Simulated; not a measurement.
Cost and result by functional for the adsorption energy of H on the 1x1 (100) surface of monoclinic ZrO2 (cut with top plane 2 O), one in a 1x1 cell, started at the site 'hollow O-O-O', in the program (plane waves, PAW). Single points on the PBE structure, on one kind of machine; costs are rough ratios of the slab run's core time (references not counted) to the cheapest single point. r2SCAN's cost holds its higher cutoff (500 against 420 eV). Differences are taken against r2SCAN for comparison alone: no measured value is at hand, so the table doesn't rank accuracy. The points keep PBE's geometry, so the relaxation of a polaron and the settling of charge on one site are left out.

Host crystal: monoclinic ZrO2, with a band gap (PBE, scalar-relativistic without spin-orbit coupling).

Set-up: 25 atoms, 9.4 Å thick at the start under the adsorbate (thin: gaps and levels are the slab's own); mesh 4x4x1; 0.01 eV smearing; dipole correction on; 12 atoms held, the rest relaxed; no symmetry held; spin-polarised, no spin-orbit, no U, no dispersion correction. The starting moment vanished: with H the slab is metallic, its odd electron in a partly filled band without spin polarisation, and a localised, spin-polarised electron was not found. At the end H is bonded to O. In PBE it is, or lies within 0.03 eV of, the lowest of the starts that converged. These notes are the PBE run's. RPBE: The program's check for a lower electronic state was not made. r2SCAN: The program's check for a lower electronic state was not made. Adsorption energies are against ½ H2(g). A negative adsorption energy means that the adsorbate is more stable on the surface than in its reference.

```csv
functional,relative cost,adsorption energy (eV),less r2SCAN (eV)
RPBE,1,0.93,0.06
r2SCAN,3,0.87,0.00
PBE (the relaxed run's value),–,0.75,-0.13
```

The values span 0.18 eV, while the single points' costs differ by a factor of roughly 3. Differences are of unrounded values.

The program is a first-principles code.
